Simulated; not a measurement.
Consider BN in the h-BN type structure (space group P6_3/mmc, No. 194; a = 2.506 Å, c = 6.616 Å; layered, stacked along the Cartesian z axis). Axes: x lies along a and z along c of the hexagonal cell.

Perturbation: tensor shear ε_xz = −0.67 % (engineering shear γ = -0.0134); the atoms relax in the strained cell.

Levels (PAW, earlier PAW set): PBE-D3(BJ) (420 eV, scalar-relativistic without spin-orbit coupling); r2SCAN (500 eV, without spin-orbit coupling).

The geometry is relaxed with PBE-D3(BJ).

| Quantity | Value |
|---|---|
| PBE-D3(BJ) width of the top valence band | 3.22 eV |
| PBE-D3(BJ) lowest conduction level above the VBM at special points | V₂ 4.24 eV; Y 4.24 eV; L₂ 4.65 eV; M 4.71 eV |
| PBE-D3(BJ) smallest direct gap | 4.61 eV |

Question: Predict the width of the top valence band, lowest conduction level above the VBM at special points and smallest direct gap from r2SCAN.

Answer: The width of the top valence band grows by 0.065 eV to 3.29 eV; the lowest conduction level above the VBM at special points goes from V₂ 4.24 eV; Y 4.24 eV; L₂ 4.65 eV; M 4.71 eV to V₂ 4.79 eV; Y 4.79 eV; L₂ 5.21 eV; M 5.27 eV; the smallest direct gap grows by 0.64 eV (4.61 eV → 5.25 eV).

Single points use the geometry relaxed with PBE-D3(BJ). No phonon test of stability was made. Labels are those of the standard path for the cell's own space group.
